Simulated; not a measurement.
**rock-salt TaN (0 0 1) on zinc-blende InAs (0 0 1) (film strained to the substrate, faces as cut)**

A periodic stack without vacuum, rock-salt TaN (0 0 1) on zinc-blende InAs (0 0 1) (film strained to the substrate, faces as cut): substrate slab As6In5, film N12Ta12, surface cells [[1, 0], [1, 1]] and [[0, -1], [2, 1]], film strained by -1.0 and -1.0 %, faces As/As and NTa/NTa as cut (like faces can put a slab off its formula).

The start was prepared with a machine-learned potential, and the result is one local minimum, with the in-plane cell held and forces under 0.04 eV/Å; the film can end far from its bulk form.

All values below come from PBE (plane waves to 420 eV, PAW). No spin–orbit coupling; the runs are not spin-polarised; PBE gaps are too small against experiment. Its k-point mesh 7×7×1, Fermi–Dirac width 0.05 eV.

The interface area comes out as 19.1 Å² and the period is 31.66 Å. The gaps between the outermost planes at the two interfaces comes out as 2.09 and 2.50 Å and the As–Ta contacts across the interfaces within 1.22 times the sum of covalent radii comes out as 4, mean 2.85 Å. The slope of the mean potential energy in the substrate is -1.7 MV/cm × e.

```
In5Ta12As6N12
1.0
    4.37368     0.00034     0.05074
    0.00061     4.37312    -0.08461
   -1.09067     0.84388    31.63791
As In N Ta
6 5 12 12
Cartesian
 -0.28725   2.32977   4.42673
  1.89715   4.45103   1.32248
 -0.36858   2.46399  10.62034
  1.85641   4.58280   7.50888
 -0.57036   2.67523  16.87948
  1.80601   4.71334  13.70296
 -0.31281   4.54726   5.93146
  1.92098   2.29567   2.89449
 -0.36003   4.68148  12.11790
  1.83530   2.42736   9.09187
  1.57667   2.55725  15.26794
  3.16261   0.76789  21.29455
  0.76714   2.83976  21.28191
  1.06525   0.65580  19.02938
  3.07354   2.86098  19.49797
  2.98619   0.75881  25.80831
  0.89767   3.01768  25.76847
  0.81720   0.80074  23.78688
  3.11573   2.92352  23.88434
  3.01056   0.89200  30.33380
  0.81497   3.06793  30.39924
  0.93548   0.75882  28.28082
  2.88557   3.18000  28.20000
  0.97889   0.66336  21.26034
  2.96112   2.95408  21.60703
  3.25434   0.64748  19.05645
  0.96513   2.86033  19.14931
  0.79139   0.83583  26.07541
  3.08645   2.94218  26.05524
  3.02154   0.72590  23.57341
  0.94158   2.98594  23.49861
  0.80283   0.89551  30.54279
  3.02763   3.04944  30.23269
  3.10140   0.96797  28.11301
  0.72807   2.95484  28.13715
```
